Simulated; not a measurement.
zinc blende InSb, (111) cell, strained to GaSb (held in plane at the lattice of GaSb): strain -6.33 and -6.33 % in plane, +3.95 % along the normal after relaxing.

```
CELL_PARAMETERS angstrom
      4.39486     0.00000     0.00000
     -2.19743     3.80606     0.00000
      0.00000     0.00000    11.94652
ATOMIC_POSITIONS crystal
  In 0.00000 0.00000 0.00587
  Sb 0.00000 0.00000 0.24413
  In 0.33333 0.66667 0.33921
  Sb 0.33333 0.66667 0.57746
  In 0.66667 0.33333 0.67254
  Sb 0.66667 0.33333 0.91079
```

Levels used, each named beside its values: PBE (plane waves to 420 eV, PAW); HSE06 (plane waves to 420 eV, PAW). Geometries and values that name no level are of the first. No spin–orbit coupling; with elements this heavy it can move edges by tenths of an eV. Its k-point mesh 9×9×3, Fermi–Dirac width 0.01 eV. HSE06 ran on meshes of its own (6×6×2); its edges and gaps are taken over the mesh and over extra points off it, mostly where PBE has its edges.

All levels ran on one geometry.

```json
[
 {"level": "PBE", "mesh": "9×9×3", "gap (eV)": "closed, bands overlapping by 0.1", "valence edge over the mean potential (eV)": "–", "conduction edge (eV)": "–"},
 {"level": "HSE06", "mesh": "6×6×2", "gap (eV)": "[?]", "valence edge over the mean potential (eV)": "–", "conduction edge (eV)": "–"}
]
```

**Question.** Fill in the missing entries.

**Answer.** 
- HSE06, gap (eV): under 0.05
